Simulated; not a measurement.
Base system: Ti in the hcp (Mg type) structure (space group P6_3/mmc, No. 194).

```
CELL_PARAMETERS angstrom
      2.93885     0.00000     0.00000
     -1.46943     2.54512     0.00000
      0.00000     0.00000     4.64996
ATOMIC_POSITIONS crystal
  Ti 0.33333 0.66667 0.75000
  Ti 0.66667 0.33333 0.25000
```

Cartesian axes are those of the cell as printed.

Method: PBE, scalar-relativistic without spin-orbit coupling, earlier PAW set.

Base values:

Shortest interatomic distance: 2.878 Å

One thing is altered: a free-standing slab of 7 layers (7 atoms, 1 a layer) is cut normal to the z axis, with 15 Å of vacuum and the in-plane cell held at bulk.

Task: What does the calculation give for the shortest interatomic distance after the change?

Result: The shortest interatomic distance falls by 0.1315 Å to 2.747 Å.

Task: How does this affect the change of the spacing d12 from its bulk value of 2.325 Å?

Result: The change of the spacing d12 from its bulk value of 2.325 Å amounts to -7.1 %.

Task: What does the calculation give for the excess energy per area of both faces after the change?

Result: The excess energy per area of both faces (slab less bulk energy over the cell's area: twice a surface energy) amounts to 3.9 J/m² (uncertain by up to 0.1 J/m²).

Slab and bulk use different k-meshes, which limits the precision of the excess energy. No phonon test of stability was made. All final runs are without spin polarisation.
